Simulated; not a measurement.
A set of cells, compared by their spacing of layers.

Cell A: B2O3 (P-62c), 10 atoms in the cell; this is a structure built by hand that this text hasn't matched to a measured one, k-point mesh 12×12×6 on the run's own vectors.
```xyz
10
Lattice="4.3877 0.0000 0.0000 -2.1939 3.7999 0.0000 0.0000 0.0000 6.6683" Properties=species:S:1:pos:R:3 pbc="T T T"
O      3.5566     1.0928     1.6671
B      2.1939     1.2666     1.6671
B      0.0000     0.0000     1.6671
O      1.6630     2.5337     1.6671
O      1.3619     0.1734     1.6671
O     -0.8320     3.6265     5.0012
B      0.0000     0.0000     5.0012
B      0.0000     2.5332     5.0012
O     -0.5308     1.2661     5.0012
O      1.3628     2.7071     5.0012
```

Cell B: B2O3 (P-6), 20 atoms in the cell; this is a structure built by hand that this text hasn't matched to a measured one, k-point mesh 6×6×6 on the run's own vectors.
```yaml
crystal:
  lattice:
    - [0.00000, 0.00000, 6.13992]
    - [6.65528, 0.00000, 0.00000]
    - [-3.32764, 5.76364, 0.00000]
  atoms:
    - { symbol: O, position: [0.00000, 0.66838, 0.54050] }
    - { symbol: B, position: [0.00000, 0.49600, 0.59719] }
    - { symbol: O, position: [0.00000, 0.56733, 0.83104] }
    - { symbol: B, position: [0.00000, 0.66667, 0.33333] }
    - { symbol: O, position: [0.00000, 0.45950, 0.12788] }
    - { symbol: B, position: [0.00000, 0.40281, 0.89882] }
    - { symbol: O, position: [0.00000, 0.16896, 0.73630] }
    - { symbol: O, position: [0.00000, 0.87212, 0.33162] }
    - { symbol: B, position: [0.00000, 0.10118, 0.50400] }
    - { symbol: O, position: [0.00000, 0.26370, 0.43267] }
    - { symbol: O, position: [0.50000, 0.00114, 0.20679] }
    - { symbol: B, position: [0.50000, 0.82982, 0.26197] }
    - { symbol: O, position: [0.50000, 0.90084, 0.49689] }
    - { symbol: B, position: [0.50000, 0.00000, 0.00000] }
    - { symbol: O, position: [0.50000, 0.79321, 0.79435] }
    - { symbol: B, position: [0.50000, 0.73803, 0.56785] }
    - { symbol: O, position: [0.50000, 0.50311, 0.40394] }
    - { symbol: O, position: [0.50000, 0.20565, 0.99886] }
    - { symbol: B, position: [0.50000, 0.43215, 0.17018] }
    - { symbol: O, position: [0.50000, 0.59606, 0.09916] }
```

Cell C: B2O3 (P-62c), 30 atoms in the cell; this is a structure built by hand that this text hasn't matched to a measured one, k-point mesh 6×5×5 on the run's own vectors.
```
CELL_PARAMETERS angstrom
      0.00000     0.00000     6.62676
      8.81930     0.00000     0.00000
     -4.40965     7.63774     0.00000
ATOMIC_POSITIONS crystal
  O  0.25000 0.94964 0.28291
  B  0.25000 0.80552 0.30356
  O  0.25000 0.83652 0.47344
  B  0.25000 0.96905 0.13908
  O  0.25000 0.82997 0.96939
  O  0.25000 0.71709 0.66673
  B  0.25000 0.69644 0.50196
  O  0.25000 0.52656 0.36308
  B  0.25000 0.86092 0.82997
  O  0.25000 0.03061 0.86058
  O  0.25000 0.33327 0.05036
  B  0.25000 0.49804 0.19448
  O  0.25000 0.63692 0.16348
  B  0.25000 0.17003 0.03095
  O  0.25000 0.13942 0.17003
  O  0.75000 0.28291 0.94964
  B  0.75000 0.13908 0.96905
  O  0.75000 0.17003 0.13942
  B  0.75000 0.30356 0.80552
  O  0.75000 0.16348 0.63692
  O  0.75000 0.05036 0.33327
  B  0.75000 0.03095 0.17003
  O  0.75000 0.86058 0.03061
  B  0.75000 0.19448 0.49804
  O  0.75000 0.36308 0.52656
  O  0.75000 0.66673 0.71709
  B  0.75000 0.82997 0.86092
  O  0.75000 0.96939 0.82997
  B  0.75000 0.50196 0.69644
  O  0.75000 0.47344 0.83652
```

Computed with an electronic-structure code (plane waves, PAW), the program's default PAW set. Each column's cells are at rest at that level. No structure search was made; lower ones may exist. Larger cells are relaxed from a start prepared with the learned potential CHGNet, on a coarser mesh till forces fall under 0.03 eV/Å, which some starts already meet. The meshes named are those of the closing points. For stacks the gap between the facing planes of neighbouring layers, for slabs the distance of the two top planes (atoms within 0.45 Å in height make one plane), for layered crystals the repeat.

Values (Å):

```json
[
 {"system": "A", "PBE+D3(BJ)": "3.33 (repeat)", "r2SCAN+D4 (own geometry)": "3.21 (repeat)"},
 {"system": "B", "PBE+D3(BJ)": "3.07 (repeat)", "r2SCAN+D4 (own geometry)": "2.93 (repeat)"},
 {"system": "C", "PBE+D3(BJ)": "3.31 (repeat)", "r2SCAN+D4 (own geometry)": "3.21 (repeat)"}
]
```

With PBE+D3(BJ) the value is lowest for B and highest for A. With r2SCAN+D4 (own geometry) the value is lowest for B and highest for A and C.

The program is a code for electronic structure.
